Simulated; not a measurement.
An input (Kohn–Sham DFT with the r2SCAN functional, run with PAW and 500 eV plane waves, spin-orbit coupling left out):

Input:
```yaml
crystal:
  lattice:
    - [4.8042339705, 0, 0]
    - [0, 4.8042339705, 0]
    - [0, 0, 4.8042339705]
  atoms:
    - { symbol: N, position: [0, 0.5, 0.5] }
    - { symbol: N, position: [0.5, 0.5, 0] }
    - { symbol: N, position: [0, 0, 0] }
    - { symbol: N, position: [0.5, 0, 0.5] }
    - { symbol: Y, position: [0.5, 0, 0] }
    - { symbol: Y, position: [0, 0, 0.5] }
    - { symbol: Zr, position: [0.5, 0.5, 0.5] }
    - { symbol: Y, position: [0, 0.5, 0] }
basis: { ecutwfc: 500, ecutrho_ratio: 4, xc_grid: 4, fft_grid_basis: typed }
kpoints: { mp_grid: { grid: [10, 10, 10] } }
hamiltonian:
  xc: r2scan
  dispersion: none
  pseudopotentials: { kind: paw }
scf: { occupations: { method: fermi_dirac, width: 0.05 }, convergence: { dr2_threshold: 0.0000000008 } }
output: { forces: true, stress: true }
checkpoint: { write: state.ck, write_every: 1000 }
```

Q: Which symmetry and how many k-points will the program report, and about how many plane waves at Γ?

A: Space group Pm-3m (ITA 221) with 48 operations, k-points 56 of 1000, and 2801 plane waves at Γ.

Each cell is one ordered arrangement of few atoms, which overstates ordering effects compared with a random alloy. Stability against distortions was not tested. The final runs are not spin-polarised. An odd electron count without spin: Y3ZrN4. The cell was made from YN by this change: x(Zr) = 0.25, 8 atoms, Pm-3m.
